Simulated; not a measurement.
Start from NiO in the rock salt structure (space group Fm-3m, No. 225; a = 4.2132 Å; ferromagnetic; relaxed with 0.1 eV smearing). Axes: x, y, z lie along the cube axes.

Calculations: unnamed code, PBE, PAW, cutoff 420 eV, no spin-orbit coupling.

Now apply this change: compressive biaxial strain of 0.98 % in the plane normal to [111], as in epitaxy on a mismatched substrate; the out-of-plane cell vector and the atoms relax.

Task: Predict the new energy relative to the base, out-of-plane strain and in-plane stress.

Result: The energy increases by 1.3 meV/atom; the out-of-plane strain is +1.05 %; the mean in-plane stress (compression positive) is +2.3 GPa.

Stability against distortions was not tested. No Hubbard U is applied and the magnetic state is the run's own (NiO ferromagnetic); other magnetic orders, which need larger cells, were not tried and can change the gap. In its common phase, real NiO is an antiferromagnetic insulator at low temperature.
